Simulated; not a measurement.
An input for PtTe2 alone, frozen as in the stack (PtTe2 octahedral (1T)):

Input:
```yaml
crystal:
  lattice:
    - [3.873406415, 0.0, 0.0]
    - [-1.936703208, 3.354468354, 0.0]
    - [0.0, 0.0, 29.08]
  atoms:
    - { symbol: Te, position: [0.333333333, 0.666666667, 0.592698923] }
    - { symbol: Pt, position: [0.666666667, 0.333333333, 0.642689413] }
    - { symbol: Te, position: [0.0, 0.0, 0.693102906] }
  symmetry: { detect: true }
basis:
  ecutwfc: 420
  ecutrho_ratio: 4
  xc_grid: 2
kpoints:
  mp_grid: { grid: [12, 12, 1] }
hamiltonian:
  xc: pbe
  dispersion: d3bj
  pseudopotentials: { kind: paw }
scf:
  n_extra_bands: 15
  occupations: { method: fermi_dirac, width: 0.05 }
output:
  forces: true
  eigenvalues: true
efield:
  axis: 3
  dipole_correction: true
```

The numbers are results of PBE+D3(BJ) (plane waves to 420 eV, PAW), not measurements. Scalar-relativistic, without spin–orbit coupling. Its k-point mesh 12×12×1, Fermi–Dirac width 0.05 eV. A dipole correction is on.

Problem. What does the end of the output print (band table and long remarks left out, numbers rounded to eight decimals)?

Solution. 
```
SCF converged after 8 iterations
Free energy (F): -26484.996082 eV
Harris-Foulkes:  -26484.996082 eV  (|F-HF|=1.18e-8)
Internal energy: -26484.994761 eV  (E = F + TS)
E sigma→0 (E₀):  -26484.995421 eV
Entropy (-TS):   -0.001322 eV (-0.441 meV/atom)
Fermi energy:    -0.757042 eV
Dipole field:    D = 0.000099 V/Å  (p = 0.000207 e·Å, saw-weighted, corrected)
Work function:   Φ+ = 4.2547 eV   Φ− = 4.2576 eV
Levels:          The Fermi level and band energies are counted from a zero that moves with the ramp; work functions are not
--- Per-component energies (eV) ---
  E_band       = -1418.994802
  E_kinetic    = 1001.282935
  E_local      = -65139.838159  (includes V_loc(G=0)·N_el)
  E_nonlocal   = -421.608833
  E_hartree    = 32351.674173
  E_xc         = -511.373065
  E_vxc        = -512.427837  (∫ρ·V_xc dr)
  E_paw        = -18779.370334  (= ΣΔE_a)
  E_vpaw       = -1049.750476  (= ΣTr[D̂ρ^β])
  E_aug_tail   = -0.000185  (compensation charges beyond the density's cutoff)
  E_efield     = 0.000000  (sawtooth field / dipole correction)
  E_vefield    = 0.000011  (∫n·V_field dr)
  E_ewald      = 25015.321830
  E_disp       = -1.083122  (pairwise vdW)
  E_smearing   = -0.001322  (= −TS)
  E_closure    = 0.000000  (closes the sum)
  Σ components = -26484.996082   (vs F -26484.996082, Δ=0.00e0)
--- Forces (eV/Å), atoms counted from 1 ---
  atom   1  Te     0.00000000     0.00000000    -0.08425394
  atom   2  Pt     0.00000000    0.00000000     0.08390467
  atom   3  Te    0.00000000    0.00000000     0.00035650
  max |Σ_I F_I| component: 7.23e-6 eV/Å
```

Cost: very roughly 22 core-seconds.
